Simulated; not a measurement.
Cell and atoms of amorphous indium oxide (In28O42):

```
CELL_PARAMETERS angstrom
      9.44223    -0.14093     0.06230
     -0.14093    10.51119    -0.18766
      0.06230    -0.18766    10.33970
ATOMIC_POSITIONS crystal
  In 0.17296 0.72063 0.44974
  In 0.49128 0.48088 0.31891
  In 0.09264 0.12653 0.14011
  In 0.48063 0.13676 0.17569
  In 0.97457 0.63242 0.68581
  In 0.92072 0.26333 0.58326
  In 0.43993 0.94535 0.64523
  In 0.79568 0.64644 0.36289
  In 0.24715 0.38243 0.61847
  In 0.07428 0.79076 0.11306
  In 0.23131 0.09774 0.45382
  In 0.78199 0.27725 0.26465
  In 0.89595 0.95726 0.50442
  In 0.40019 0.44865 0.95310
  In 0.45073 0.62455 0.60355
  In 0.25006 0.77485 0.84646
  In 0.98844 0.97150 0.81595
  In 0.12902 0.47147 0.18368
  In 0.67473 0.42943 0.76265
  In 0.67225 0.14131 0.90173
  In 0.29540 0.15030 0.83309
  In 0.58578 0.19039 0.52619
  In 0.01512 0.34368 0.88872
  In 0.53233 0.84750 0.36373
  In 0.44053 0.75689 0.08553
  In 0.70882 0.78911 0.81313
  In 0.76137 0.91092 0.12100
  In 0.77446 0.56779 0.04911
  O  0.54460 0.93605 0.18172
  O  0.19407 0.67503 0.66857
  O  0.97276 0.62775 0.47957
  O  0.99180 0.49766 0.02099
  O  0.11713 0.26719 0.47961
  O  0.10951 0.92174 0.44408
  O  0.97782 0.08472 0.65309
  O  0.87474 0.83063 0.67500
  O  0.00141 0.29898 0.20147
  O  0.71839 0.34806 0.58177
  O  0.38164 0.78910 0.50183
  O  0.32233 0.62987 0.96249
  O  0.46038 0.02770 0.45475
  O  0.45463 0.46891 0.72905
  O  0.45892 0.16879 0.96899
  O  0.86447 0.71945 0.17053
  O  0.25393 0.96268 0.76046
  O  0.02911 0.42348 0.69366
  O  0.78024 0.96617 0.91503
  O  0.62005 0.43702 0.96503
  O  0.50648 0.67404 0.25087
  O  0.34901 0.19853 0.62486
  O  0.80354 0.14626 0.43052
  O  0.61822 0.58625 0.47369
  O  0.08281 0.13727 0.93375
  O  0.49836 0.78078 0.74590
  O  0.02997 0.79360 0.90222
  O  0.65142 0.74303 0.00500
  O  0.79490 0.59860 0.80278
  O  0.73783 0.47657 0.23962
  O  0.32017 0.50754 0.46973
  O  0.60164 0.07761 0.70474
  O  0.55106 0.27622 0.33147
  O  0.81437 0.27723 0.82698
  O  0.27085 0.87298 0.04271
  O  0.27327 0.11659 0.24886
  O  0.23885 0.34333 0.85229
  O  0.75092 0.84922 0.39167
  O  0.97144 0.96464 0.16773
  O  0.70713 0.14624 0.11664
  O  0.16053 0.66303 0.24783
  O  0.34161 0.41909 0.15664
```

Methods: PBE, scalar-relativistic without spin-orbit coupling; r2SCAN, scalar-relativistic without spin-orbit coupling. Neutral PBE cell, which sets geometry, pressure and energy: sampling: a 2×2×2 Γ-centred mesh; Fermi-Dirac width 0.02 eV; no spin polarisation.

Preparation: random packing, a CHGNet melt and quench, and a DFT relaxation. O atoms were pushed apart under 1.9 Å during the dynamics, to hinder bonds among them. The hot cell started wider than the set density and was brought back towards it in steps. It is the lowest in DFT energy of 2 quenches. It is a model cell: composition and starting density were chosen by hand, and all elements were melted together. No dispersion term was used. A short ab initio anneal came between quench and relaxation. Its density started from a set value of 6.29 and ended at 6.29 g/cm³. The simulated quench (nominally 130 K/ps over its main leg) is rapid and tends to freeze in more defects than a deposited or slowly cooled glass has. A cell of this size samples the disorder only roughly. The volume was held where the preparation left it and the shape relaxed.

Q: Give the pressure, the energy against reference phases and the spacing of the highest filled and lowest empty levels.

A: 
* **Pressure on a 2×2×2 Γ-centred mesh**: -1.49 GPa
* **Largest force and stress component on that mesh (the relaxation ran on the zone centre alone)**: 0.06 eV/Å and 1.5 GPa
* **Energy relative to bixbyite In2O3 (lowest mix at this level among the phases computed, not always the ambient ones)**: 0.166 eV/atom
* **Level gap on a 2×2×2 Γ-centred mesh (PBE)**: 0.31 eV
* **Level gap at the zone centre (PBE)**: 0.29 eV
* **Level gap at the zone centre (r2SCAN)**: 0.71 eV
* **Distance between the nearest levels spread over more than a fifth of the atoms or a third of the atoms of their main element (six at least) (PBE, zone centre)**: 0.56 eV

Q: At PBE and the zone centre, how localised are the states just below and above the Fermi level (participation number: the atoms over which a state spreads)?

A: The highest filled state is spread over 2.8 atoms' worth, largest on O52, with weights by element (charge in smoothed Voronoi cells) O 0.95, In 0.05. The lowest empty state is spread over 64.2 atoms' worth, largest on O33, with weights by element (charge in smoothed Voronoi cells) O 0.57, In 0.43.

At PBE the levels at the filled edge of the gap are localised (band-tail or defect states), and the nearest spread-out levels lie 0.6 eV apart at the zone centre. These spacings are values of this one cell and of the k-points used.

Bonds are counted up to In-In 3.12 Å, In-O 2.76 Å, O-O 1.58 Å. Two cations that share two anions don't count as bonded, nor two that share one unless they lie closer than In-In 3.04 Å.
